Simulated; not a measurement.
System: rutile CoF₂. Method: PBEsol-D3(BJ) (plane waves, PAW). The runs warned that an interatomic distance lies near a switch of the D3 dispersion term, which can move the cell.

Run with plane-wave cutoff 520 eV, 8×8×10 k mesh (along the axes of the cell as run), Fermi–Dirac smearing 0.01 eV, spin-polarised with parallel moments, scalar-relativistic PAW data made under PBE.

Response to compression and expansion:

Shape and atoms are relaxed at each volume.

```tsv
V (Å³/atom)	P (GPa)	smallest gap on the k mesh (eV)	c (Å)	a (Å)
10.731	6.68	0.000	3.177	4.502
10.955	2.57	0.000	3.170	4.553
11.178	0.01	0.028	3.180	4.592
11.402	-2.25	0.061	3.191	4.630
11.625	-4.26	0.092	3.201	4.668
```

Note: the magnetic order was assumed, not searched for or taken from measurement; without U or exact exchange, gaps and moments of open d shells tend to come out too small. Real CoF₂ is an insulator that orders antiferromagnetically, unlike the ferromagnetic state run here.
